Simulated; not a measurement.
Start of a relaxation of (Zn,Cd)Se alloy cell Cd5Zn4Se9 (zinc blende start), prepared with a machine-learned potential:

```yaml
crystal:
  lattice:
    - [-0.00107, 9.00424, 9.00445]
    - [9.00410, -0.00092, 9.00431]
    - [9.00380, 9.00379, -0.00062]
  atoms:
    - { symbol: Cd, position: [0.99732, 0.99113, 0.00872] }
    - { symbol: Cd, position: [0.99670, 0.00092, 0.33378] }
    - { symbol: Cd, position: [0.99463, 0.99989, 0.66711] }
    - { symbol: Cd, position: [0.99458, 0.33359, 0.00628] }
    - { symbol: Cd, position: [0.99220, 0.33677, 0.33533] }
    - { symbol: Cd, position: [0.99233, 0.33850, 0.66429] }
    - { symbol: Zn, position: [0.99281, 0.67130, 0.00585] }
    - { symbol: Zn, position: [0.99292, 0.67145, 0.33003] }
    - { symbol: Cd, position: [0.99330, 0.67240, 0.66705] }
    - { symbol: Zn, position: [0.33952, 0.99335, 0.00435] }
    - { symbol: Zn, position: [0.34208, 0.99722, 0.32731] }
    - { symbol: Cd, position: [0.34101, 0.99462, 0.66316] }
    - { symbol: Cd, position: [0.33598, 0.32656, 0.00238] }
    - { symbol: Cd, position: [0.33534, 0.33010, 0.33324] }
    - { symbol: Cd, position: [0.33903, 0.33113, 0.66536] }
    - { symbol: Zn, position: [0.33296, 0.67099, 0.99968] }
    - { symbol: Cd, position: [0.33817, 0.67097, 0.32544] }
    - { symbol: Cd, position: [0.33715, 0.66929, 0.66430] }
    - { symbol: Zn, position: [0.66402, 0.99444, 0.00611] }
    - { symbol: Zn, position: [0.66714, 0.99392, 0.33325] }
    - { symbol: Cd, position: [0.66934, 0.99882, 0.66625] }
    - { symbol: Cd, position: [0.66875, 0.33287, 0.99930] }
    - { symbol: Zn, position: [0.66862, 0.33571, 0.33245] }
    - { symbol: Zn, position: [0.66866, 0.33536, 0.66327] }
    - { symbol: Zn, position: [0.66376, 0.66886, 0.00378] }
    - { symbol: Zn, position: [0.66950, 0.67005, 0.32999] }
    - { symbol: Zn, position: [0.66702, 0.66682, 0.66352] }
    - { symbol: Se, position: [0.09955, 0.07718, 0.07826] }
    - { symbol: Se, position: [0.10047, 0.07836, 0.41014] }
    - { symbol: Se, position: [0.08379, 0.08260, 0.75113] }
    - { symbol: Se, position: [0.07859, 0.43264, 0.07904] }
    - { symbol: Se, position: [0.07843, 0.43302, 0.40924] }
    - { symbol: Se, position: [0.08338, 0.41689, 0.75040] }
    - { symbol: Se, position: [0.08754, 0.73659, 0.08805] }
    - { symbol: Se, position: [0.07915, 0.74486, 0.41010] }
    - { symbol: Se, position: [0.07892, 0.74423, 0.76650] }
    - { symbol: Se, position: [0.42305, 0.06930, 0.08707] }
    - { symbol: Se, position: [0.42763, 0.07316, 0.40618] }
    - { symbol: Se, position: [0.41344, 0.07624, 0.76586] }
    - { symbol: Se, position: [0.41206, 0.43279, 0.07735] }
    - { symbol: Se, position: [0.43195, 0.41323, 0.41008] }
    - { symbol: Se, position: [0.43213, 0.41261, 0.74562] }
    - { symbol: Se, position: [0.42230, 0.75340, 0.06990] }
    - { symbol: Se, position: [0.42919, 0.75742, 0.40651] }
    - { symbol: Se, position: [0.42745, 0.73971, 0.75968] }
    - { symbol: Se, position: [0.73931, 0.07384, 0.09267] }
    - { symbol: Se, position: [0.74006, 0.09190, 0.40747] }
    - { symbol: Se, position: [0.73885, 0.09242, 0.76133] }
    - { symbol: Se, position: [0.73859, 0.42854, 0.09263] }
    - { symbol: Se, position: [0.73627, 0.42315, 0.42012] }
    - { symbol: Se, position: [0.73807, 0.42769, 0.74120] }
    - { symbol: Se, position: [0.74835, 0.75015, 0.08485] }
    - { symbol: Se, position: [0.74872, 0.75010, 0.41642] }
    - { symbol: Se, position: [0.73791, 0.74097, 0.76063] }
```

Level of theory: PBE (plane waves to 420 eV, PAW). No spin–orbit coupling. Its k-point mesh 2×2×2 shifted by 0.5, 0.5, 0.5, Fermi–Dirac width 0.01 eV.

Held fixed: nothing of the cell; free forces relaxed under 0.03 eV/Å.

What does it relax into, and how much energy is released?

The energy falls by 0.060 eV, and the end has space group P1.

```yaml
crystal:
  lattice:
    - [-0.01890, 8.97997, 8.98164]
    - [8.97658, -0.01580, 8.97853]
    - [8.97272, 8.97301, -0.01194]
  atoms:
    - { symbol: Cd, position: [0.00018, 0.99273, 0.00557] }
    - { symbol: Cd, position: [0.99859, 0.00100, 0.33213] }
    - { symbol: Cd, position: [0.99657, 0.00104, 0.66768] }
    - { symbol: Cd, position: [0.99646, 0.33474, 0.00444] }
    - { symbol: Cd, position: [0.99412, 0.33539, 0.33523] }
    - { symbol: Cd, position: [0.99361, 0.33953, 0.66365] }
    - { symbol: Zn, position: [0.99445, 0.66988, 0.00537] }
    - { symbol: Zn, position: [0.99414, 0.67018, 0.33030] }
    - { symbol: Cd, position: [0.99374, 0.66937, 0.66863] }
    - { symbol: Zn, position: [0.33915, 0.99371, 0.00327] }
    - { symbol: Zn, position: [0.34251, 0.99574, 0.32776] }
    - { symbol: Cd, position: [0.33894, 0.99616, 0.66431] }
    - { symbol: Cd, position: [0.33553, 0.32814, 0.00181] }
    - { symbol: Cd, position: [0.33524, 0.33140, 0.33218] }
    - { symbol: Cd, position: [0.33796, 0.33012, 0.66720] }
    - { symbol: Zn, position: [0.33292, 0.66968, 0.00008] }
    - { symbol: Cd, position: [0.33589, 0.66952, 0.32751] }
    - { symbol: Cd, position: [0.33548, 0.66857, 0.66659] }
    - { symbol: Zn, position: [0.66531, 0.99457, 0.00467] }
    - { symbol: Zn, position: [0.66749, 0.99483, 0.33205] }
    - { symbol: Cd, position: [0.66791, 0.00029, 0.66623] }
    - { symbol: Cd, position: [0.66661, 0.33440, 0.99959] }
    - { symbol: Zn, position: [0.66636, 0.33567, 0.33363] }
    - { symbol: Zn, position: [0.66657, 0.33579, 0.66338] }
    - { symbol: Zn, position: [0.66407, 0.66881, 0.00257] }
    - { symbol: Zn, position: [0.66918, 0.66898, 0.33085] }
    - { symbol: Zn, position: [0.66637, 0.66669, 0.66425] }
    - { symbol: Se, position: [0.09922, 0.07879, 0.07755] }
    - { symbol: Se, position: [0.10020, 0.07804, 0.41085] }
    - { symbol: Se, position: [0.08411, 0.08513, 0.75011] }
    - { symbol: Se, position: [0.07938, 0.43088, 0.07982] }
    - { symbol: Se, position: [0.07919, 0.43144, 0.40987] }
    - { symbol: Se, position: [0.08405, 0.41615, 0.75043] }
    - { symbol: Se, position: [0.08801, 0.73649, 0.08803] }
    - { symbol: Se, position: [0.07820, 0.74527, 0.41189] }
    - { symbol: Se, position: [0.07818, 0.74565, 0.76484] }
    - { symbol: Se, position: [0.42285, 0.06900, 0.08678] }
    - { symbol: Se, position: [0.42671, 0.07385, 0.40672] }
    - { symbol: Se, position: [0.41346, 0.07674, 0.76483] }
    - { symbol: Se, position: [0.41198, 0.43123, 0.07808] }
    - { symbol: Se, position: [0.42901, 0.41303, 0.41249] }
    - { symbol: Se, position: [0.42968, 0.41317, 0.74644] }
    - { symbol: Se, position: [0.42146, 0.75373, 0.07057] }
    - { symbol: Se, position: [0.42716, 0.75645, 0.40820] }
    - { symbol: Se, position: [0.42599, 0.74125, 0.75921] }
    - { symbol: Se, position: [0.74183, 0.07461, 0.09095] }
    - { symbol: Se, position: [0.74064, 0.09242, 0.40661] }
    - { symbol: Se, position: [0.74002, 0.09320, 0.76007] }
    - { symbol: Se, position: [0.74003, 0.42672, 0.09287] }
    - { symbol: Se, position: [0.73630, 0.42221, 0.42054] }
    - { symbol: Se, position: [0.73913, 0.42642, 0.74100] }
    - { symbol: Se, position: [0.74963, 0.74966, 0.08389] }
    - { symbol: Se, position: [0.74955, 0.74986, 0.41668] }
    - { symbol: Se, position: [0.73871, 0.74169, 0.75973] }
```
